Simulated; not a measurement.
Unnamed-code run on Fe₃Ge (I4mm, 4 atoms in the cell): self-consistent single point.

Computed with PBEsol, default PAW files made with PBE (plane waves; the unnamed code).

```
CELL_PARAMETERS angstrom
      0.00000     2.86696     2.86696
      2.86696     0.00000     2.86696
      2.86696     2.86696     0.00000
ATOMIC_POSITIONS crystal
  Fe 0.50872 0.50872 0.49128
  Fe 0.25000 0.25000 0.25000
  Fe 0.75000 0.75000 0.75000
  Ge 0.00000 0.00000 0.00000
```
Moments meant for the start (each program seeds them in its own way; μB, in the order of the atoms Fe Fe Fe Ge): 4.0 4.0 4.0 0.0.

Reference input (self-consistent single point, DFT, PBEsol, plane waves, default PAW files made with PBE): basis.ecutwfc = 420 eV; kpoints.mp_grid.grid = 5 5 5; hamiltonian.xc = pbesol; hamiltonian.pseudopotentials = {kind: paw} (the program's default PAW files); magnetization.spin_polarized = true; scf.occupations.method = gaussian; scf.occupations.width = 0.1 eV. This run's input differs from it in these lines:

Unnamed-code input:
```diff
@@ -11,3 +11,3 @@
 basis:
-  ecutwfc: 420.0
+  ecutwfc: 170.0
 kpoints:
```

Output, abridged:

```
SCF iter   1: F=—  HF=-17495.429755 eV  |F-HF|=—  |Δ(HF+E_count)|=         —  Δρ=4.98e-1 (↑4.98e-1 ↓1.29e-1)  dr2=7.97e1  dr2_m=2.19e1  M=5.363 μB ∫|m|=5.474 μB  β_m=0.30  ethr=3.10e-3  ⟨swp⟩=6.3  Hψ=5427  notcnv=0  defer=7
Mixer restart at iter 1: flushing history
all-band conjugate gradients solve this SCF's bands
preconditioner: auto → Kerker (q_TF=auto, 2.856 Å⁻¹)
   [... lines left out ...]
SCF iter  16: F=—  HF=-17450.044027 eV  |F-HF|=—  |Δ(HF+E_count)|=   3.92e-9  Δρ=5.34e-6 (↑1.29e-6 ↓5.34e-6)  dr2=1.01e-8  dr2_m=4.40e-9  M=2.024 μB ∫|m|=2.487 μB  β_m=1.00  ethr=3.39e-11  ⟨swp⟩=1.4  Hψ=1636  notcnv=0  defer=183
SCF iter  17: F=-17450.044027 eV  HF=-17450.044027 eV  |F-HF|=4.72e-9  |Δ(HF+E_count)|=  1.42e-10  Δρ=1.72e-6 (↑1.72e-6 ↓1.66e-6)  dr2=5.53e-9  dr2_m=2.23e-10  M=2.024 μB ∫|m|=2.487 μB  ethr=1.62e-11  ⟨swp⟩=5.6  Hψ=5313  notcnv=0
SCF 1 converged in 17 iterations: F = -17450.044027 eV  dr2 = 5.53e-9
Crystal: 4 atoms, lattice volume = 47.130 Å³
Initial density: read from a saved state, or passed on in memory by an earlier SCF of this step, an earlier step, the calling program or the single point that …
Starting moments: Σ|m| = 12 μB on 3 of 4 sites; this step starts from the density that it was given
Initial wavefunctions: those read from a saved state, or passed on in memory by an earlier step or the calling program
iter 1 solved again at ethr=8.91e-12 eV; its pass at ethr=1.61e-6 eV (dr2=5.52e-9 eV) is discarded
SCF iter   1: F=—  HF=-17450.044027 eV  |F-HF|=—  |Δ(HF+E_count)|=         —  Δρ=1.72e-6 (↑1.72e-6 ↓1.67e-6)  dr2=5.52e-9  dr2_m=2.24e-10  M=2.024 μB ∫|m|=2.487 μB  ethr=8.91e-12  ⟨swp⟩=1.0  Hψ=6655  notcnv=0
   [... lines left out ...]
preconditioner: auto → Kerker (q_TF=auto, 2.856 Å⁻¹)
spin=Collinear: Kerker preconditioning applied to the charge; magnetization (m = ρ↑ − ρ↓) channel mixes plain (no charge-response kernel on spin).
WARN: the starting moments were not kept: 1 of 3 ended reversed and 2 kept their direction, counting a site from 0.1 μB …
Absolute magnetization: 2.4856 μB (∫|ρ↑−ρ↓|, with the PAW one-centre terms)
Free energy (F): -17450.044027 eV
Fermi energy:    17.823538 eV
   [... lines left out ...]
  atom   4  Ge     0.00000000     0.00000000     0.17095312
--- Stress (GPa, compression-positive) ---
      -88.807156       0.000000       0.000000
        0.000000     -88.807156       0.000000
        0.000000       0.000000     -88.751940
  P = ⅓ Tr σ = -88.7888 GPa (-887.888 kbar)
  The stress holds the Pulay correction. Without it, at fixed plane waves, as pw.x and ABINIT print it: P = -1886.0702 GPa
```

The run converged in 21 iterations. Against the reference run the free energy rises by 37.6 eV/atom, the pressure goes from -8.39 to -88.79 GPa, the largest force goes from 0.344 to 0.954 eV/Å and the size of the net moment goes from 1.47 to 0.51 μB/atom.

The starting cell comes from a database of computed structures (which also holds hypothetical and non-ambient phases and stackings), without a prior relaxation at this level. Its lattice was rescaled by up to half a per cent. One atom was moved a little off its site on purpose, which lowers the symmetry from cubic Fm-3m to I4mm. The magnetic order is the one reached from the typed start; others were not searched systematically. The two runs end in different magnetic states: in the reference all three Fe moments are parallel (2.54, 1.72 and 1.72 μB), while here the first Fe is nearly quenched and reversed (-0.21, 1.08 and 1.08 μB). The differences therefore hold this change of state as well as the basis error. The unnamed code's pressure includes its estimate of the finite-basis (Pulay) stress. Without the estimate this run gives -1886.07 GPa. The cutoff lies below the one recommended for these files.
